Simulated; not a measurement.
## CaS, response to strain

Start from CaS in the rock salt structure (space group Fm-3m, No. 225).

```
CaS
1.0
    0.00000     2.81660     2.81660
    2.81660     0.00000     2.81660
    2.81660     2.81660     0.00000
Ca S
1 1
Cartesian
  0.00000   0.00000   0.00000
  2.81660   2.81660   2.81660
```

Cartesian axes are those of the cell as printed.

Strains are applied to the cell and any free atomic positions relax.

All numbers come from PBEsol/PAW, scalar-relativistic without spin-orbit coupling.

```json
[
 {"uniaxial strain ε_zz (%)": "-3", "band gap (eV)": "2.04"},
 {"uniaxial strain ε_zz (%)": "-2.5", "band gap (eV)": "2.06"},
 {"uniaxial strain ε_zz (%)": "-2", "band gap (eV)": "2.08"},
 {"uniaxial strain ε_zz (%)": "-1.5", "band gap (eV)": "2.10"},
 {"uniaxial strain ε_zz (%)": "-1", "band gap (eV)": "?"},
 {"uniaxial strain ε_zz (%)": "-0.5", "band gap (eV)": "2.14"},
 {"uniaxial strain ε_zz (%)": "0", "band gap (eV)": "2.16"}
]
```

Question: Fit E_g = E₀ + Dε (ε in %) to the rows shown and predict the withheld row.

Answer: Least squares on the printed values gives E₀ = 2.16 eV, D = 40.0 meV per % of strain (largest residual 0.00 eV); this predicts 2.12 eV, and the run gives 2.12 eV, in agreement.

No phonon test of stability was made.
